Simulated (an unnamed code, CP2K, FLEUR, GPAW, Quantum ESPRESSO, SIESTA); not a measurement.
Na2Cl (P4/mmm, 6 atoms in the cell) computed with different codes at matched settings

Self-consistent single point.

```xyz
6
Lattice="3.5675 0.0000 0.0000 0.0000 3.5675 0.0000 0.0000 0.0000 12.6329" Properties=species:S:1:pos:R:3 pbc="T T T"
Na     0.0000     0.0000     2.8664
Na     0.0000     0.0000     9.7665
Na     0.0000     0.0000     6.3164
Na     1.7837     1.7837     0.0000
Cl     1.7837     1.7837     4.5375
Cl     1.7837     1.7837     8.0954
```

Shared settings, as the unnamed code writes them: kpoints.mp_grid.grid = 8 8 2; scf.occupations.method = fermi_dirac; scf.occupations.width = 0.01 Ry. Potentials and cutoffs stand in the table.

```tsv
code	model	pressure (GPa)	largest force (eV/Å)	cutoff
FLEUR	PBEsol, all-electron FLAPW (FLEUR), scalar-relativistic valence	–	0.117	Kmax 3.8 1/bohr
CP2K	PBEsol, GPW, DZVP-MOLOPT-SR-GTH basis, GTH-PBE potentials (GTH_POTENTIALS)	-0.51	0.096	grid 950 Ry
Quantum ESPRESSO	PBEsol, SSSP 1.1.2 efficiency (PBE) pseudopotentials	-0.71	0.130	40 Ry
GPAW	PBEsol, GPAW PAW datasets PBEsol (made by gpaw-setup)	-0.75	0.134	800 eV
unnamed code	PBEsol, PAW files made with PBE	-0.75	0.136	30.9 Ry
SIESTA	GGA PBEsol, numerical atomic orbitals DZP, PseudoDojo PBEsol standard norm-conserving potentials (rewritten from UPF to PSML)	-1.21	0.171	grid 350 Ry
```

Size of the force on each atom (eV/Å): Sizes of forces hide their directions. Symmetry allows no force on Na3 and Na4, so CP2K's 0.015 on Na3 is a numerical error.

| code | Na1 | Na2 | Na3 | Na4 | Cl5 | Cl6 |
|---|---|---|---|---|---|---|
| FLEUR | 0.117 | 0.117 | 0.000 | 0.000 | 0.065 | 0.065 |
| CP2K | 0.096 | 0.096 | 0.015 | 0.000 | 0.057 | 0.057 |
| Quantum ESPRESSO | 0.130 | 0.130 | 0.000 | 0.000 | 0.051 | 0.051 |
| GPAW | 0.134 | 0.134 | 0.000 | 0.000 | 0.049 | 0.049 |
| unnamed code | 0.136 | 0.136 | 0.000 | 0.000 | 0.050 | 0.050 |
| SIESTA | 0.171 | 0.171 | 0.000 | 0.000 | 0.119 | 0.119 |

A dash marks a value that a program does not give, or that is left out as unsure.

No clean gap comes from CP2K, Quantum ESPRESSO, GPAW, the unnamed code and SIESTA: levels at the Fermi energy touch, overlap or are partly filled at this smearing.

The spread over the programs that give each value: pressure within 0.70 GPa; largest force within 0.075 eV/Å.

CP2K and SIESTA use small atom-centred bases, whose incompleteness enters pressures, forces and empty levels differently from a plane-wave cutoff. FLEUR treats all electrons, but the usual bases taken here (sphere radii, linearisation, local orbitals, empty states) were not tested for convergence, so the values are no reference for the others. The unnamed code's pressure is given at a fixed set of plane waves, as the other plane-wave codes print theirs.

The starting cell comes from a database of computed structures (which also holds hypothetical and non-ambient phases and stackings), without a prior relaxation at this level. Its lattice was rescaled by a random factor within 2.5 % of one.

Left out of this page: ABINIT (with a known weakness of the program).

Keys are those of the unnamed code.
